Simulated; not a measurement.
The starting structures come from a database of crystals and need not be the phases stable at ambient conditions.

 Where the default PAW files enter, the runs use the earlier of the program's two default sets.

By LDA and PBEsol, the system below comes out a metal.

```xyz
1
Lattice="3.3824 0.0000 0.0000 0.0000 3.9093 0.0000 1.6912 1.9547 2.1079" Properties=species:S:1:pos:R:3 pbc="T T T"
Sn     0.0000     0.0000     0.0000
```

Space group of this cell: Immm. The cell is taken as given; by PBEsol its mean pressure is -2.7 GPa.

The current runs along the normal of the first two printed vectors. All runs by the program, plane waves and PAW, without spin-orbit coupling; the base is PBEsol.

| run | mean pressure (GPa) | G/A, both spins (10¹⁵ S/m²) |
|---|---|---|
| base | -2.7 | 1.17 |
| all lengths scaled by 0.98 | 0.3 | 1.23 |
| all lengths scaled by 1.02 | -4.8 | 1.12 |
| lda in place of pbesol | -3.9 | 1.17 |
| lengths across the current scaled by 0.98, ions clamped | -0.7 | ___ |
| lengths across the current scaled by 1.02, ions clamped | -4.2 | 1.13 |
| lengths along the current scaled by 0.97, ions clamped | -1.4 | 1.20 |
| lengths along the current scaled by 1.03, ions clamped | -3.7 | ___ |

Q: Fill in the missing entries.

A: 
- lengths across the current scaled by 0.98, ions clamped, G/A, both spins (10¹⁵ S/m²): 1.21
- lengths along the current scaled by 1.03, ions clamped, G/A, both spins (10¹⁵ S/m²): 1.14
